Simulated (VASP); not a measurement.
CsI: energy against strain

CsI (CsCl type, Pm-3m, 50.884 Å³/atom and stress up to 0.01 GPa in the relaxed cell, cube axes along x, y and z) under a strain ε along a cube axis (axis z), the other axes held. PBE in VASP (plane waves, PAW), 480 eV, 8×8×8 Γ-centred mesh, Gaussian smearing 0.05 eV; ions are relaxed, or left where forces stay under 0.02 eV/Å, within the symmetry of each cell. Against the start cell, which lies near the measured one, the relaxed cell differs by 6.6 % in volume; the values below rest on it.

Here s stands for strain and y for E less E0.

| strain (%) | E less E0 (meV/atom) |
|---|---|
| -1.50 | 0.86 |
| -1.00 | 0.40 |
| -0.50 | 0.11 |
| 0.00 | 0.00 |
| 0.50 | 0.06 |
| 1.00 | 0.28 |
| 1.50 | 0.66 |
| 3.00 | ? |

Taking a parabola for y over the 7 complete rows: Least squares gives y = 0.001 - 0.0636·s + 0.3376·s². Residuals (row less fit): 0.004, -0.002, -0.007, -0.001, 0.006, 0.005, -0.005; standard error 0.006 (degrees of freedom: 4). Twice the quadratic coefficient over the volume, 2 × 0.3376 meV × 10⁴ × 0.1602 / 50.884 Å³, is the elastic constant C11 = 21.3 ± 0.2 GPa (± standard error of the fit, which holds the terms cut off).

Q: What does the fit predict for y at s = 3.00, and how far is the calculated value from it?

A: y = 0.001 - 0.0636 × 3.0 + 0.3376 × 3.0² = 2.849 meV/atom. The calculation gives 2.73 meV/atom, 0.119 meV/atom below the prediction (4.4 % of the range of y in the table). The row lies outside the fitted rows, so this is an extrapolation. From the scatter of the fitted rows alone, a prediction at this place has a standard error of 0.025 meV/atom, so the miss is 4.8 times that.

A polynomial of degree 3 through the 12 other runs of the series gives 2.73 there, so most of the miss is curvature that the fit leaves out. Spin-orbit coupling is left out, which can shift these values for the heavy elements here. Rows are the converged runs of the series near zero and its far end, less any whose ions stayed unrelaxed beside relaxed ones; series whose fitted rows scatter by over a few per cent of the range, as at a crossing or softening among them, aren't shown in this form. Most that stay on the fit to the last digits aren't either.
